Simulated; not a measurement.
Consider Ca₃GeO (space group Imma, No. 74; a = 6.600 Å, b = 9.334 Å, c = 6.623 Å; a cell from a computed database, its experimental status unchecked). Axes: x, y, z lie along a, b, c of the conventional cell.

Computed with PBEsol (PAW, no SOC).

For the base:

* **Shortest interatomic distance**: 4.430 bohr
* **Pressure**: 0.0 GPa

The change: a pure shear with ε_xz = ε_zx = -0.0394, atoms relaxed at fixed cell.

### Question
Estimate the effect on the largest internal atomic displacement.

### Answer
The largest internal atomic displacement comes out as 0.222 Å.

### Question
Estimate the effect on the shortest interatomic distance.

### Answer
The shortest interatomic distance falls by 0.1393 bohr to 4.290 bohr.

### Question
Estimate the effect on the pressure.

### Answer
The pressure (mean of the normal stresses, compression positive) goes from zero to 0.4 GPa.

### Question
Estimate the effect on the energy relative to the base.

### Answer
The energy goes up by 18 meV/atom.

A case with no gap was solved on a k-mesh chosen for an insulator, which is coarse for it. The cells carry an imposed strain or load. Stability against distortions was not tested. All final runs are without spin polarisation. Gaps under 0.05 eV, about the width of the smearing, are given as zero.
